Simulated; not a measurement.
System: AlSiCN (P3m1, No. 156; start mp-1227998). Method: PBE0 form with 20 % exact exchange (PAW).

Run with plane-wave cutoff 460 eV, 9×9×6 k mesh (along the axes of the cell as run), Fermi–Dirac smearing 0.01 eV, scalar-relativistic PAW data made under PBE.

Cell (relaxed with PBEsol):

```
AlCNSi
1.0
    3.09407     0.00000     0.00000
   -1.54703     2.67954     0.00000
    0.00000     0.00000     5.02683
Al Si C N
1 1 1 1
Cartesian
  0.00000   1.78636   2.54958
  1.54703   0.89318   5.01338
  0.00000   1.78636   0.54524
  1.54703   0.89318   3.20212
```

Question: Give the computed band gap.

Answer: 
band gap: 4.80 eV (on the SCF k mesh)

Note: cell and atoms aren't relaxed at this level (pressure -0.7 GPa).

Computed values are for the static lattice.

Cost on a shared machine: roughly 3 core-minutes.

A start named mp-… is a Materials Project structure, which can be a computed phase never made.
